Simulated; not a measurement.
WO3 (P2₁/c, No. 14): smallest direct gap on the k points sampled by level of theory

No measured value is used here.

```json
[
 {"level (code)": "LDA", "value (eV)": "1.47"},
 {"level (code)": "PBEsol", "value (eV)": "1.46"},
 {"level (code)": "PBEsol+SOC, another structure", "value (eV)": "1.84"}
]
```

Computed values are for a static lattice. Spin–orbit coupling is included only where a level's name says +SOC; with heavier elements it mostly lowers gaps and can invert bands.  The LDA and PBEsol values are at each level's own equilibrium cell. Their structure isn't the room-temperature monoclinic phase of WO3. PBEsol+SOC was run on that phase, also P2₁/c, left unrelaxed (forces up to 1.5 eV/Å), so its larger gap doesn't show the effect of spin–orbit coupling. The program's density-functional and Hartree–Fock values are scalar-relativistic unless marked +SOC, with PAW data made under PBE.

The program is a code for electronic structure.
